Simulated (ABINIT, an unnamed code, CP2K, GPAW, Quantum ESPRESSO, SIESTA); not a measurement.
**Code comparison for a (001) slab of Hf (cut from a parent of space group no. 194; 4 atoms in the cell)**

Self-consistent single point, at a second geometry (atoms moved at random). First geometry:

```yaml
crystal:
  lattice:
    - [3.24250, 0.00000, 0.00000]
    - [-1.62125, 2.80809, 0.00000]
    - [0.00000, 0.00000, 19.56760]
  atoms:
    - { symbol: Hf, position: [0.33333, 0.66667, 0.30663] }
    - { symbol: Hf, position: [0.66667, 0.33333, 0.43554] }
    - { symbol: Hf, position: [0.33333, 0.66667, 0.56446] }
    - { symbol: Hf, position: [0.66667, 0.33333, 0.69337] }
```

Second geometry:
```yaml
crystal:
  lattice:
    - [3.24250, 0.00000, 0.00000]
    - [-1.62125, 2.80809, 0.00000]
    - [0.00000, 0.00000, 19.56760]
  atoms:
    - { symbol: Hf, position: [0.31683, 0.66782, 0.30685] }
    - { symbol: Hf, position: [0.67481, 0.33000, 0.43780] }
    - { symbol: Hf, position: [0.32781, 0.66482, 0.56167] }
    - { symbol: Hf, position: [0.68054, 0.33736, 0.69368] }
```

Shared settings, as the unnamed code writes them: kpoints.mp_grid.grid = 9 9 1; scf.occupations.method = gaussian; scf.occupations.width = 0.05 eV. Potentials and cutoffs stand in the table.

```csv
code,model,ΔF from the first geometry (meV/atom),largest force (eV/Å),cutoff
CP2K,"PBE, GPW, DZVP-MOLOPT-SR-GTH basis, GTH-PBE potentials (GTH_POTENTIALS)",30.7,1.324,grid 500 Ry
Quantum ESPRESSO,"PBE, SSSP 1.1.2 efficiency (PBE) pseudopotentials",29.7,1.345,60 Ry
SIESTA,"GGA PBE, numerical atomic orbitals TZP, PseudoDojo PBE standard norm-conserving potentials (rewritten from UPF to PSML)",29.1,1.291,grid 400 Ry
unnamed code,"PBE, PAW files",29.6,1.340,default
GPAW,"PBE, GPAW PAW datasets PBE (gpaw-data 1.0.1)",29.9,1.354,600 eV
ABINIT,"PBE, norm-conserving pseudopotentials (PseudoDojo nc-sr-05 PBE standard)",29.7,1.344,789 eV
```

Size of the force on each atom (eV/Å): Sizes of forces hide their directions.

| code | Hf1 | Hf2 | Hf3 | Hf4 |
|---|---|---|---|---|
| CP2K | 0.666 | 1.279 | 1.324 | 0.704 |
| Quantum ESPRESSO | 0.732 | 1.293 | 1.345 | 0.783 |
| SIESTA | 0.854 | 1.248 | 1.291 | 0.897 |
| unnamed code | 0.731 | 1.289 | 1.340 | 0.782 |
| GPAW | 0.723 | 1.301 | 1.354 | 0.772 |
| ABINIT | 0.732 | 1.292 | 1.344 | 0.783 |

On the unnamed code's run: spin-orbit coupling is off.

The spread over the programs that give each value: ΔF from the first geometry within 1.6 meV/atom; largest force within 0.063 eV/Å.

CP2K and SIESTA use small atom-centred bases, whose incompleteness enters pressures, forces and empty levels differently from a plane-wave cutoff. In the force vectors, SIESTA (by 0.125) lies more than 0.08 eV/Å from the median of the plane-wave programs.

The starting cell comes from a database of computed structures (which also holds hypothetical and non-ambient phases and stackings), without a prior relaxation at this level. The slab is cut from that crystal, and its faces are unrelaxed. Its lattice was rescaled in the plane by a random factor within 2.5 % of one. For this run, on top of that: atoms moved at random.

Keys are those of the unnamed code.
